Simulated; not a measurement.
```
GaN
1.0
    0.00660     2.27425     2.27425
    2.27425     0.00660     2.27425
    2.28085     2.28085     0.00000
Ga N
1 1
Direct
  0.00040   0.00040   0.99960
  0.24960   0.24960   0.25040
```

No spin polarisation.

Computed with Kohn–Sham DFT with the PBE functional, run with PAW and 420 eV plane waves, without spin-orbit coupling. Γ-centred 12×12×12 mesh, Fermi–Dirac width 0.05 eV.

**Question.** Estimate the pressure (mean of the normal stresses, compression positive).

**Answer.** 0.01 GPa.

**Question.** What valence-band top at Γ (three highest levels, from the VBM) does the calculation give?

**Answer.** 0.00, -0.02, -0.04 eV.

**Question.** Estimate the electron mass.

**Answer.** 0.14 mₑ (at Γ).

The levels and masses belong to the bands next to the band gap. The cells carry an imposed strain or load. Effective masses come from finite differences of ±0.01 Å⁻¹. Whether these cells are dynamically stable was not tested. The cell was made from GaN in the zinc blende structure (space group F-43m, No. 216) by this change: tensor shear ε_xy = +0.29 %. This is not the structure that GaN has at room temperature and ambient pressure.
